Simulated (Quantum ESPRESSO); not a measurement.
# Short convergence ladders for a (110) slab of CsO2 (cut from a parent of space group no. 139; 6 atoms in the cell)

```
CELL_PARAMETERS angstrom
      4.77701     0.00000     0.00000
     -4.01346     4.71560     0.00000
      0.00000     0.00000    17.09609
ATOMIC_POSITIONS crystal
  Cs 0.00000 0.50000 0.40945
  Cs 0.00000 0.00000 0.59055
  O  0.81532 0.90766 0.40945
  O  0.18468 0.09234 0.40945
  O  0.81532 0.40766 0.59055
  O  0.18468 0.59234 0.59055
```

Base method: PBEsol, GBRV 1.5 ultrasoft (PBESOL) pseudopotentials (plane waves; Quantum ESPRESSO).

Base settings: ecutwfc = 40 Ry; ecutrho = 200 Ry; occupations = smearing; smearing = fermi-dirac; degauss = 0.0073499 Ry; mixing_mode = local-TF; potentials = {Cs: cs_pbesol_v1.uspp.F.UPF, O: o_pbesol_v1.2.uspp.F.UPF}; K_POINTS = automatic 4 4 1 0 0 0; conv_thr = 1e-08 Ry; mixing_beta = 0.5.

The count of work is k-points × plane waves × bands × iterations; it is no time. Core times come from one kind of shared machine, to one figure; runs under 30 s give none.

**The vacuum**

The mesh stays at the base's, so the ladder's end is converged at best in this setting alone.

Only quantities that move along the ladder and can be compared are tabulated.

```csv
vacuum between outermost atoms (Å),free energy less the last step's (meV/atom),largest difference of a force vector from the last step's (eV/Å),count of work / last,core time / last (rough)
3.0,6.87,0.454,0.14,–
5.0,-2.35,0.059,0.20,0.09
14.0,-0.01,0.001,0.57,0.5
25.0,0.00,0.000,1.0,1
```

At 3.0 Å the gap is about as wide as the spacing between the slab's own two layers, so this step is nearly the bulk crystal, sampled by a single k-point along the normal. Its differences are not those of a surface with a thin vacuum, and their sign says nothing of the energy of cleaving.

Smallest vacuum between outermost atoms (Å) that holds the forces within 0.01 eV/Å of the last step, with all finer ones: 14.0; the step before is off by 0.059 eV/Å.

Smallest vacuum between outermost atoms (Å) that holds the free energy within 2 meV/atom of the last step, with all finer ones: 14.0; the step before is off by 2.3 meV/atom.

**The k-point mesh**

Only quantities that move along the ladder and can be compared are tabulated.

```csv
K_POINTS,free energy less the last step's (meV/atom),largest difference of a force vector from the last step's (eV/Å),count of work / last,core time / last (rough)
automatic 2 2 1 0 0 0,-1.72,0.013,0.091,0.1
automatic 4 4 1 0 0 0,-0.27,0.001,0.26,0.4
automatic 5 5 1 0 0 0,0.04,0.000,0.30,0.3
automatic 9 9 1 0 0 0,0.00,0.000,1.0,1
```

Coarsest K_POINTS that holds the free energy within 0.5 meV/atom of the last step, with all finer ones: automatic 4 4 1 0 0 0, at 0.26 of the last step's count of work and about 0.4 of the last step's time; the step before is off by 1.7 meV/atom.

Coarsest K_POINTS that holds the forces within 0.005 eV/Å of the last step, with all finer ones: automatic 4 4 1 0 0 0, at 0.26 of the last step's count of work and about 0.4 of the last step's time; the step before is off by 0.013 eV/Å.

**The plane-wave cutoff**

Moved along: ecutrho.

The mesh stays at the base's, so the ladder's end is converged at best in this setting alone.

Only quantities that move along the ladder and can be compared are tabulated.

| ecutwfc | free energy less the last step's (meV/atom) | largest difference of a force vector from the last step's (eV/Å) | count of work / last | core time / last (rough) |
|---|---|---|---|---|
| 20 Ry | 2042.21 | 3.409 | 0.27 | 0.1 |
| 28 Ry | 173.38 | 0.192 | 0.45 | 0.3 |
| 40 Ry | 3.20 | 0.027 | 0.81 | 0.9 |
| 48 Ry | 0.00 | 0.000 | 1.0 | 1 |

Coarsest ecutwfc that holds the free energy within 5 meV/atom: not settled: the last two steps still differ by 3.2 meV/atom, over half the tolerance, so the ladder does not show it.

Coarsest ecutwfc that holds the forces within 0.02 eV/Å: not settled: the last two steps still differ by 0.027 eV/Å, over half the tolerance, so the ladder does not show it.

On the base run: the starting cell comes from a database of computed structures (which also holds hypothetical and non-ambient phases and stackings), without a prior relaxation at this level. The slab is cut from that crystal, and its faces are unrelaxed. Its lattice was rescaled by up to half a per cent. Spin polarisation is off, though CsO2 is a superoxide, whose O2⁻ ions each carry an unpaired electron in the bulk as well. The ladders thus hold for a non-magnetic state that isn't the ground state, and its lack of a gap says nothing of the real material.
